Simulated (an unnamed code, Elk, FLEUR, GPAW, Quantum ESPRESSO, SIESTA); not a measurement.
**Code comparison for Cd3Pt (I4/mmm, 4 atoms in the cell)**

Self-consistent single point, at a second geometry (lattice scaled by 0.98). First geometry:

```xyz
4
Lattice="-2.0760 2.0760 4.3157 2.0760 -2.0760 4.3157 2.0760 2.0760 -4.3157" Properties=species:S:1:pos:R:3 pbc="T T T"
Cd     0.0000     2.0760     2.1578
Cd     2.0760     0.0000     2.1578
Cd     0.0000     0.0000     4.3157
Pt     0.0000     0.0000     0.0000
```

Shared settings, as the unnamed code writes them: kpoints.mp_grid.grid = 9 9 9; scf.occupations.method = fermi_dirac; scf.occupations.width = 0.1 eV. Potentials and cutoffs stand in the table.

```csv
code,model,ΔF from the first geometry (meV/atom),pressure (GPa),cutoff
SIESTA,"LDA PW92, numerical atomic orbitals DZP, PseudoDojo LDA standard norm-conserving potentials (rewritten from UPF to PSML)",-56.9,-4.11,grid 350 Ry
FLEUR,"LDA (Perdew-Zunger), all-electron FLAPW (FLEUR), scalar-relativistic valence",-29.2,–,Kmax 3.9 1/bohr
GPAW,"LDA (Perdew-Wang 92), GPAW PAW datasets LDA (gpaw-data 1.0.1)",-33.1,-1.46,600 eV
unnamed code,"LDA (PW92), PAW files made with PBE",-29.9,-0.92,420 eV
Elk,"LDA (PW92), all-electron FP-LAPW, Elk's shipped species files, default APW+lo basis",-43.9,–,rgkmax 7
Quantum ESPRESSO,"LDA (PZ), GBRV 1.5 ultrasoft (LDA) pseudopotentials",-26.2,-0.96,40 Ry
```

For Quantum ESPRESSO (by 0.7 GPa) the energy change implies a higher mean pressure, against the two pressures, than for the other programs: a sign of finite-basis (Pulay) stress.

A dash marks a value that a program does not give, or that is left out as unsure.

On the unnamed code's run: spin-orbit coupling is off. Spin polarisation is off.

The spread over the programs that give each value: ΔF from the first geometry within 30.7 meV/atom; pressure within 3.19 GPa.

SIESTA uses small atom-centred bases, whose incompleteness enters pressures, forces and empty levels differently from a plane-wave cutoff. FLEUR and Elk treat all electrons, but the usual bases taken here (sphere radii, linearisation, local orbitals, empty states) were not tested for convergence, so the values are no reference for the others. The unnamed code's pressure is given at a fixed set of plane waves, as the other plane-wave codes print theirs. The same LDA comes in different parametrisations, which differ slightly. In the pressure, SIESTA (by 3.15) lies more than 1 GPa from the median of the plane-wave programs.

The starting cell comes from a database of computed structures (which also holds hypothetical and non-ambient phases and stackings), without a prior relaxation at this level. For this run, on top of that: lattice scaled by 0.98.

Keys are those of the unnamed code.
